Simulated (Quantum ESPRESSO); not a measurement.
Short convergence ladders for CsGeI₃ (Cm, 5 atoms in the cell)

```
CsGeI3
1.0
    4.36642    -4.23686     0.00000
    4.36642     4.23686     0.00000
   -0.32524     0.00000     6.13785
Cs Ge I
1 1 3
Cartesian
  7.76475   0.00000   3.65052
  3.21067   0.00000   0.82333
  3.40573   0.00000   3.56468
  5.77152  -2.16554   0.57229
  5.77152   2.16554   0.57229
```

Base method: LDA (PW92), PseudoDojo standard norm-conserving (LDA) pseudopotentials (plane waves; Quantum ESPRESSO 7.5).

Base settings: ecutwfc = 80 Ry; occupations = fixed; potentials = {Cs: Cs.upf, Ge: Ge.upf, I: I.upf}; K_POINTS = automatic 2 2 2 0 0 0; nbnd = 28; conv_thr = 1e-09 Ry; mixing_beta = 0.5.

The count of work is k-points × plane waves × bands × iterations; it is no time. Core times come from one kind of shared machine, to one figure; runs under 30 s give none.

**Shifted k-point meshes**

Shifted meshes do not hold Γ, so a gap read on them misses any band edge there.

Only quantities that move along the ladder and can be compared are tabulated.

| K_POINTS | free energy less the last step's (meV/atom) | pressure (GPa) | largest difference of a force vector from the last step's (eV/Å) | gap on the mesh (eV) | count of work / last | core time / last (rough) |
|---|---|---|---|---|---|---|
| automatic 1 1 1 1 1 1 | 1306.10 | 6.65 | 5.247 | 0.735 | 0.012 | – |
| automatic 3 3 3 1 1 1 | 21.97 | -1.58 | 0.210 | 1.033 | 0.100 | 0.06 |
| automatic 5 5 5 1 1 1 | 1.52 | -1.82 | 0.022 | 1.048 | 0.39 | 0.2 |
| automatic 7 7 7 1 1 1 | 0.00 | -1.85 | 0.000 | 1.050 | 1.0 | 1 |

Coarsest K_POINTS that holds the pressure within 0.2 GPa of the last step, with all finer ones: automatic 5 5 5 1 1 1, at 0.39 of the last step's count of work and about 0.2 of the last step's time; the step before is off by 0.27 GPa.

Coarsest K_POINTS that holds the free energy within 5 meV/atom of the last step, with all finer ones: automatic 5 5 5 1 1 1, at 0.39 of the last step's count of work and about 0.2 of the last step's time; the step before is off by 22 meV/atom.

Coarsest K_POINTS that holds the forces within 0.02 eV/Å: not settled: the last two steps still differ by 0.022 eV/Å, over half the tolerance, so the ladder does not show it.

**The SCF threshold**

The mesh stays at the base's, so the ladder's end is converged at best in this setting alone.

Only quantities that move along the ladder and can be compared are tabulated; the gap is left out on so coarse a mesh.

```tsv
conv_thr	free energy less the last step's (meV/atom)	pressure (GPa)	largest difference of a force vector from the last step's (eV/Å)	count of work / last
0.0073 Ry	6.56	-1.51	0.609	0.15
7.3e-05 Ry	0.01	-0.74	0.029	0.38
7.3e-07 Ry	0.00	-0.76	0.002	0.46
1e-09 Ry	0.00	-0.76	0.000	0.69
7.3e-14 Ry	0.00	-0.76	0.000	1.0
```

Coarsest conv_thr that holds the pressure within 0.2 GPa of the last step, with all finer ones: 7.3e-05 Ry, at 0.38 of the last step's count of work; the step before is off by 0.75 GPa.

Coarsest conv_thr that holds the free energy within 2 meV/atom of the last step, with all finer ones: 7.3e-05 Ry, at 0.38 of the last step's count of work; the step before is off by 6.6 meV/atom.

Coarsest conv_thr that holds the forces within 0.02 eV/Å of the last step, with all finer ones: 7.3e-07 Ry; the step before is off by 0.029 eV/Å.

On the base run: the starting cell comes from a database of computed structures (which also holds hypothetical and non-ambient phases and stackings), without a prior relaxation at this level. Its lattice was rescaled by up to half a per cent. One atom was moved a little off its site on purpose. Spin-orbit coupling is off.
